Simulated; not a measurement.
Cells marked so need not be the phases stable at ambient conditions, and some may be hypothetical.

 Where the default PAW files enter, the runs use the earlier of the program's two default sets.

The gap is the functional's own, uncorrected, and κ follows it; spin-orbit coupling is left out. Mid-gap values are interpolated between the computed energies.

A. SiC (P6_3mc, 12 atoms a cell, 10.3 Å³ an atom), along the normal of (001)
B. GaSe (P6_3/mmc, 8 atoms a cell, 24.6 Å³ an atom), along the normal of (001)
C. Si3N4 (P31c, not sure to be the ambient phase, 28 atoms a cell, 10.4 Å³ an atom), along the normal of (001)
D. HfSiO$_{4}$ (I4_1/amd, not sure to be the ambient phase, 12 atoms a cell, 10.7 Å³ an atom, 2 GPa at this level), along the normal of (111)

Q: Rank these by mid-gap decay constant of the slowest evanescent state (lowest first), as r2SCAN gives it.

A: B (0.10 1/Å), A (0.23 1/Å), C (0.38 1/Å), D (0.45 1/Å)
